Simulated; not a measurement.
# Smallest direct gap on the k points sampled of antifluorite K2O at several levels of theory

No measured gap is used here.

Problem. Put these levels in order of the smallest direct gap on the k points sampled that they give for antifluorite K2O, smallest first: B3LYP (VWN-RPA form), Hartree–Fock, PBE, PBE0, r²SCAN.

Solution. PBE (2.24 eV), r²SCAN (2.59 eV), B3LYP (VWN-RPA form) (3.86 eV), PBE0 (4.19 eV), Hartree–Fock (10.49 eV)

At these levels the smallest gap is indirect and lower: r²SCAN 2.13, PBE0 3.73, PBE 1.78, B3LYP (VWN-RPA form) 3.40, Hartree–Fock 10.03 eV. Computed values are for a static lattice.  Values are at the measured cell. Cutoffs and k meshes differ between the levels. The program's density-functional and Hartree–Fock values are scalar-relativistic unless marked +SOC, with PAW data made under PBE.
